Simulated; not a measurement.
The reference is Cu₃Au in the Cu3Au type structure (space group Pm-3m, No. 221; a = 3.735 Å; relaxed with 0.1 eV smearing). Axes: x, y, z lie along the cube axes.

Method: Kohn–Sham DFT with the r2SCAN functional, run with PAW and 500 eV plane waves, no spin-orbit coupling.

Strains are applied to the cell and any free atomic positions relax; under biaxial strain the out-of-plane vector relaxes too.

One change was made to it. Results:

```json
[
 {"quantity": "energy relative to the base (free energy F)", "base": "0 meV/atom", "after": "+0.3 meV/atom"},
 {"quantity": "pressure (mean of the normal stresses, compression positive)", "base": "0.0 GPa", "after": "-0.5 GPa"}
]
```

Problem. What was done to the base?
A. biaxial strain +2.60 %, plane normal [111], relaxed out of plane
B. uniaxial strain ε_zz = +0.97 %
C. biaxial strain +1.60 %, plane normal [001], relaxed out of plane
D. biaxial strain +0.54 %, plane normal [001], relaxed out of plane

Solution. D, biaxial strain +0.54 %, plane normal [001], relaxed out of plane. For comparison, the pressure in the other runs: uniaxial strain ε_zz = +0.97 % gives -1.5 GPa; biaxial strain +2.60 %, plane normal [111], relaxed out of plane gives -3.9 GPa; biaxial strain +1.60 %, plane normal [001], relaxed out of plane gives -1.4 GPa.

Stability against distortions was not tested. The final runs are not spin-polarised.
